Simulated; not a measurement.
## FeS2: point defects

Take a 24-atom supercell of FeS$_{2}$ (space group Pnnm, No. 58; a = 4.367 Å, b = 5.333 Å, c = 3.344 Å; non-magnetic) at its relaxed geometry as the base.

One neutral defect a cell, atoms relaxed at fixed cell.

The values are results of PBEsol (PAW; 420 eV plane waves; no spin-orbit coupling), earlier PAW set, not measurements.

```csv
change,gap of the supercell,pressure,largest displacement of a host atom from its site in the perfect cell
perfect supercell,0.96 eV,0.0 GPa,–
Li interstitial (started 2.02 Å from the nearest host atom),zero,5.9 GPa,0.14 Å
Hg on a Fe site,0.09 eV,12.3 GPa,0.27 Å
Te on a S site,0.77 eV,6.5 GPa,0.16 Å
```

Other magnetic orders, which the real material may have, were not ruled out. In so small a cell the defect repeats every few ångströms: this is an ordered compound, not a dilute defect. A case with no gap was solved on a k-mesh chosen for an insulator, which is coarse for it. Spin-orbit coupling, missing from the scalar runs, can matter with Hg and Te. Seeded moments were not kept for Li interstitial (started 2.02 Å from the nearest host atom), the base, Hg on a Fe site and Te on a S site. Spin-polarised in the final run: Li interstitial (started 2.02 Å from the nearest host atom), Hg on a Fe site and Te on a S site; the other runs are not.
